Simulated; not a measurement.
We consider SrSnO3 (I4/mcm, No. 140, 10 atoms in the cell; start mp-12867; a measured phase of this formula has another space group), described by PBEsol (PAW).

Settings: plane-wave cutoff 500 eV, 10×10×10 k mesh, gaussian smearing 0.02 eV, scalar-relativistic PAW data made under PBE.

Cell (relaxed at this level):

SnSrO3 is modelled in the tetragonal space group I4/mcm (No. 140), Pearson symbol tI20. Lattice parameters: a = 5.661 Å, b = 5.661 Å, c = 8.243 Å, α = 90.00°, β = 90.00°, γ = 90.00°. Sr on 4b is surrounded by 4 O at 2.572 Å and 4 O at 2.830 Å and 4 O at 3.211 Å. Sn on 4c is coordinated by 6 O at 2.054–2.061 Å (octahedral). O1 on 8h sees 2 Sn at 2.054 Å and 2 Sr at 2.572 Å and 2 Sr at 3.211 Å. O2 on 4a is coordinated by 2 Sn at 2.061 Å and 4 Sr at 2.830 Å (octahedral). (Neighbours: up to the widest gap in distance over summed covalent radii, below 1.35, at either atom; cation-cation and far metal-metal contacts left out.)
(The calculation used a cell of 10 atoms; values per cell refer to that cell.)

Task: Estimate the band gap that the calculation returns.

Result: 
- band gap: 1.88 eV (on the SCF k mesh)

Note: the relaxation could not lower the start's symmetry, so the cell can be a saddle point above a distorted one.

Spin–orbit coupling is not included.

Computed values are for the static lattice.

Cost on a shared machine: about 6 core-minutes (a rough figure).

A start named mp-… is a Materials Project structure, which need not be a measured phase.
